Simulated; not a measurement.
**SiH3 on the (0001) surface of wurtzite GaN (2x2 N adatom at H3; a constructed slab, bottom: 3 H on 4 bottom sites), one in a cell of 36 Å², started at the site 'over Ga at depth 1.1 Å #2'**

Host crystal: wurtzite GaN, with a band gap (PBE, scalar-relativistic without spin-orbit coupling).

All values below come from r2SCAN, at the PBE geometry and the start's symmetry (plane waves to 500 eV, PAW).

Slab: 48 atoms, 13.4 Å thick at the start with caps and adatoms under the adsorbate (thin: gaps and levels are the slab's own); k 4x4x1, smearing 0.01 eV, dipole-corrected; single point; no symmetry held, on the structure that PBE left; spin-polarised, ending with about 0.1 μB a cell, a value that depends on the mesh; orders that need a larger cell were not tried, no spin-orbit, no U, no dispersion correction. The slab shows no gap over 0.04 eV on its mesh. The program's check for a lower electronic state was not made. At the end it is bonded to N. In PBE it is, or lies within 0.03 eV of, the lowest of the starts that converged; the order may differ at this level.

| Item | Value |
|---|---|
| adsorption energy against SiH4(g) − ½ H2(g) at the same level | -1.88 eV |
| change of the step from the bottom to the top vacuum level, against the clean slab | -0.76 eV |
| height of the binding atom over the mean of the host atoms within 0.3 Å of the top one | 1.752 Å |
| nearest host atoms of the binding atom | N at 1.75 Å, Ga at 3.43 Å, Ga at 3.44 Å |
| caution | the clean host was not checked against rearrangement in a larger or rattled cell |
| note | in the relaxation the adsorbate left its starting site by 1.6 Å |

A negative adsorption energy means that the adsorbate is more stable on the surface than in its reference.
